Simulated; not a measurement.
**Ca: element substitutions**

The reference is Ca in the fcc (Cu type) structure (space group Fm-3m, No. 225; a = 5.455 Å).

Each row replaces one element on all its sites; cell and atoms are relaxed.

Levels (PAW): PBEsol (420 eV, without spin-orbit coupling); r2SCAN (500 eV, scalar-relativistic without spin-orbit coupling).

Pressures by level, all at the geometries relaxed with PBEsol:

```tsv
case	PBEsol	r2SCAN
base	0.0 GPa	1.2 GPa
Ca → K	0.0 GPa	0.3 GPa
Ca → Sr	0.0 GPa	1.2 GPa
Ca → Y	0.0 GPa	[?]
```

Problem. What belongs in the blanks?

Solution. 
- Ca → Y, r2SCAN: 3.1 GPa

Single points use the geometry relaxed with PBEsol. Their cutoffs differ, which shifts pressures a little. Whether these cells are dynamically stable was not tested. For K in this form, whether it has been made was not checked. All final runs are without spin polarisation. This is not the structure that K has at room temperature and ambient pressure. This is not the structure that Y has at room temperature and ambient pressure.
